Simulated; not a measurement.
AlAs under load (space group Imm2), the program with PBEsol with spin-orbit coupling, rigid bands. Condition of this run: uniaxial stress along [110] of -2 GPa (compression positive) (the target of the relaxation). Band gap 1.12 eV, N_c = 6.16e18 cm⁻³ and N_v = 8.54e18 cm⁻³ at 300 K, conductivity masses along y (a = (0.03, 2.86, 2.81) Å; b = (2.86, 0.03, 2.81) Å; c = (2.89, 2.89, 0.00) Å) of 0.262 mₑ (electrons) and 0.524 mₑ (holes). Take k_BT = 0.02585 eV.

Question: What built-in voltage has an abrupt junction with N_A = 1e16 and N_D = 1e17 cm⁻³, all dopants ionised?

Answer: V_bi = E_g/e − (k_BT/e) ln(N_c N_v/(N_A N_D)) = 1.12 − 0.02585 × 10.87 = 0.84 V, for the computed gap.

Question: What thermal injection velocity √(2k_BT/πm) limits a ballistic channel along the direction named?

Answer: 1.05e7 cm/s for electrons and 7.43e6 cm/s for holes, a ratio of √(m_h/m_e) = 1.41, for dilute carriers.

Question: Find the intrinsic carrier density and the intrinsic Fermi level.

Answer: n_i = √(N_c N_v) exp(−E_g/2k_BT) = 7.25e18 × exp(−21.66) = 2.8e9 cm⁻³. The level lies (k_BT/2) ln(N_v/N_c) = 4 meV from mid-gap (positive towards the conduction band). Each 0.1 eV added to the gap lowers n_i by a factor of 6.9.

Rigid bands with the computed gap; masses take one relaxation time for all states.
